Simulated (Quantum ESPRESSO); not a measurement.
A self-consistent single point of YbPb3 (Pm-3m, 4 atoms in the cell) with Quantum ESPRESSO

Computed with LDA (PZ), SSSP 1.1.2 efficiency (PBE) pseudopotentials (plane waves; Quantum ESPRESSO).

Input:

```fortran
&CONTROL
  calculation = 'scf'
  prefix = 'pwscf'
  outdir = './tmp/'
  pseudo_dir = './'
  tprnfor = .true.
  tstress = .true.
/
&SYSTEM
  ibrav = 0
  nat = 4
  ntyp = 2
  ecutwfc = 55
  ecutrho = 440
  occupations = 'smearing'
  smearing = 'fd'
  degauss = 0.0073499
  input_dft = 'pz'
/
&ELECTRONS
  conv_thr = 1.0e-11
  mixing_beta = 0.4
/
ATOMIC_SPECIES
Yb   173.0540  Yb.GGA-PBE-paw-v1.0.UPF
Pb   207.2000  Pb.pbe-dn-kjpaw_psl.0.2.2.UPF
ATOMIC_POSITIONS {crystal}
Yb    0.0000000000    0.0000000000    0.0000000000
Pb    0.5000000000    0.5000000000    0.0000000000
Pb    0.0000000000    0.5000000000    0.5000000000
Pb    0.5000000000    0.0000000000    0.5000000000
K_POINTS {automatic}
7 7 7  0 0 0
CELL_PARAMETERS {angstrom}
   4.9169600000     0.0000000000     0.0000000000
   0.0000000000     4.9169600000     0.0000000000
   0.0000000000     0.0000000000     4.9169600000
```

Output, abridged:

```
     file Pb.pbe-dn-kjpaw_psl.0.2.2.UPF: wavefunction(s)  6S renormalized

     Message from routine setup:
     using ibrav=0 with symmetry is DISCOURAGED, use correct ibrav instead
     G-vector sticks info
     --------------------
     sticks:   dense  smooth     PW     G-vecs:    dense   smooth      PW
     Sum        3017    1505    437               124823    44059    6763

     bravais-lattice index     =            0
     lattice parameter (alat)  =       9.2917  a.u.
     unit-cell volume          =     802.2073 (a.u.)^3
     number of atoms/cell      =            4
     number of atomic types    =            2
     number of electrons       =        66.00
     number of Kohn-Sham states=           40
     kinetic-energy cutoff     =      55.0000  Ry
     charge density cutoff     =     440.0000  Ry
     scf convergence threshold =      1.0E-11
     mixing beta               =       0.4000
     number of iterations used =            8  plain     mixing
     Exchange-correlation= PZ
                           (   1   1   0   0   0   0   0)

     crystal axes: (cart. coord. in units of alat)
               a(1) = (   1.000000   0.000000   0.000000 )
               a(2) = (   0.000000   1.000000   0.000000 )
               a(3) = (   0.000000   0.000000   1.000000 )

     reciprocal axes: (cart. coord. in units 2 pi/alat)
               b(1) = (  1.000000  0.000000  0.000000 )
               b(2) = (  0.000000  1.000000  0.000000 )
               b(3) = (  0.000000  0.000000  1.000000 )

     ./Yb.GGA-PBE-paw-v1.0.UPF
     Pseudo is Projector augmented-wave + core cor, Zval = 24.0
     Shape of augmentation charge: BESSEL
     Using radial grid of 1117 points,  8 beta functions with:
     Q(r) pseudized with 0 coefficients

     ./Pb.pbe-dn-kjpaw_psl.0.2.2.UPF
     Pseudo is Projector augmented-wave + core cor, Zval = 14.0
     Shape of augmentation charge: PSQ
     Using radial grid of 1281 points,  6 beta functions with:
     Q(r) pseudized with 0 coefficients

     atomic species   valence    mass     pseudopotential
     Yb               24.00   173.05400     Yb( 1.00)
     Pb               14.00   207.20000     Pb( 1.00)

     48 Sym. Ops., with inversion, found

   Cartesian axes

     site n.     atom                  positions (alat units)
         1        Yb     tau(   1) = (   0.0000000   0.0000000   0.0000000  )
         2        Pb     tau(   2) = (   0.5000000   0.5000000   0.0000000  )
         3        Pb     tau(   3) = (   0.0000000   0.5000000   0.5000000  )
         4        Pb     tau(   4) = (   0.5000000   0.0000000   0.5000000  )

     number of k points=    20  Fermi-Dirac smearing, width (Ry)=  0.0073
                       cart. coord. in units 2pi/alat
        k(    1) = (   0.0000000   0.0000000   0.0000000), wk =   0.0058309
        k(    2) = (   0.0000000   0.0000000   0.1428571), wk =   0.0349854
        k(    3) = (   0.0000000   0.0000000   0.2857143), wk =   0.0349854
   [... 17 lines left out ...]

     Dense  grid:   124823 G-vectors     FFT dimensions: (  64,  64,  64)

     Smooth grid:    44059 G-vectors     FFT dimensions: (  45,  45,  45)

     Initial potential from superposition of free atoms

     starting charge      65.9889, renormalised to      66.0000

     Self-consistent Calculation

     iteration #  1     ecut=    55.00 Ry     beta= 0.40
     Davidson diagonalization with overlap
     ethr =  1.00E-02,  avg # of iterations =  2.4

     Threshold (ethr) on eigenvalues was too large:
     Diagonalizing with lowered threshold

     Davidson diagonalization with overlap
     ethr =  5.99E-04,  avg # of iterations =  4.5

     total energy              =   -3539.20458636 Ry
     estimated scf accuracy    <       0.39834405 Ry

     iteration #  2     ecut=    55.00 Ry     beta= 0.40
     Davidson diagonalization with overlap
     ethr =  6.04E-04,  avg # of iterations =  9.8

     total energy              =   -3535.49385752 Ry
     estimated scf accuracy    <      61.24438325 Ry

     iteration #  3     ecut=    55.00 Ry     beta= 0.40
     Davidson diagonalization with overlap
     ethr =  6.04E-04,  avg # of iterations =  5.5

     total energy              =   -3539.52642883 Ry
     estimated scf accuracy    <       0.26914033 Ry

   [... 27 blocks of this kind left out ...]

     iteration # 31     ecut=    55.00 Ry     beta= 0.40
     Davidson diagonalization with overlap
     ethr =  1.65E-13,  avg # of iterations =  6.8

     total energy              =   -3539.49225579 Ry
     estimated scf accuracy    <          3.3E-11 Ry

     iteration # 32     ecut=    55.00 Ry     beta= 0.40
     Davidson diagonalization with overlap
     ethr =  1.00E-13,  avg # of iterations =  1.9

     End of self-consistent calculation

          k = 0.0000 0.0000 0.0000 (  5497 PWs)   bands (ev):

   -40.3555 -12.6355 -12.6355 -12.6355  -5.1804  -5.1804  -5.1804  -5.1660
    -5.0231  -5.0231  -4.9304  -4.9304  -4.9304  -4.8768  -4.8768  -4.7567
    -4.7390  -4.7390  -4.7390   0.5781   4.9640   4.9640   9.2417   9.2417
     9.2417  11.1614  11.1614  11.1614  11.2308  11.2825  11.2825  11.2825
    12.9255  13.9887  13.9887  13.9887  14.2200  14.2200  14.5141  14.5141

          k = 0.0000 0.0000 0.1429 (  5522 PWs)   bands (ev):

   -40.3555 -12.6380 -12.6357 -12.6357  -5.1771  -5.1608  -5.1608  -5.1521
    -5.0202  -5.0106  -4.9338  -4.9294  -4.9294  -4.8875  -4.8764  -4.7671
    -4.7619  -4.7619  -4.7390   0.7055   4.5598   5.0018   9.3352   9.3352
     9.5025  11.1558  11.1611  11.1611  11.2305  11.2764  11.2790  11.2790
    12.6627  13.2373  13.2373  13.3769  14.2926  14.5293  15.4592  15.4592

   [... 18 blocks of this kind left out ...]

     the Fermi energy is    11.7638 ev

!    total energy              =   -3539.49225579 Ry
     estimated scf accuracy    <          1.9E-12 Ry
     smearing contrib. (-TS)   =      -0.00869617 Ry
     internal energy E=F+TS    =   -3539.48355961 Ry

     The total energy is F=E-TS. E is the sum of the following terms:
     one-electron contribution =    -483.03056341 Ry
     hartree contribution      =     256.43806676 Ry
     xc contribution           =    -169.44127924 Ry
     ewald contribution        =    -555.55158696 Ry
     one-center paw contrib.   =   -2587.89819677 Ry

     convergence has been achieved in  32 iterations

     Forces acting on atoms (cartesian axes, Ry/au):

     atom    1 type  1   force =     0.00000000    0.00000000    0.00000000
   [... zero for the other atoms too ...]

     Total force =     0.000000     Total SCF correction =     0.000000

          total   stress  (Ry/bohr**3)                   (kbar)     P=      -47.00
  -0.00031953   0.00000000   0.00000000          -47.00        0.00        0.00
   0.00000000  -0.00031953   0.00000000            0.00      -47.00        0.00
   0.00000000   0.00000000  -0.00031953            0.00        0.00      -47.00

   JOB DONE.
```

The run converged in 32 iterations.

The starting cell comes from a database of computed structures (which also holds hypothetical and non-ambient phases and stackings), without a prior relaxation at this level. Spin polarisation is off. With a pressure of about -5 GPa the cell is away from its equilibrium volume at this level.

Cost on one core of a shared machine: roughly 8 min.
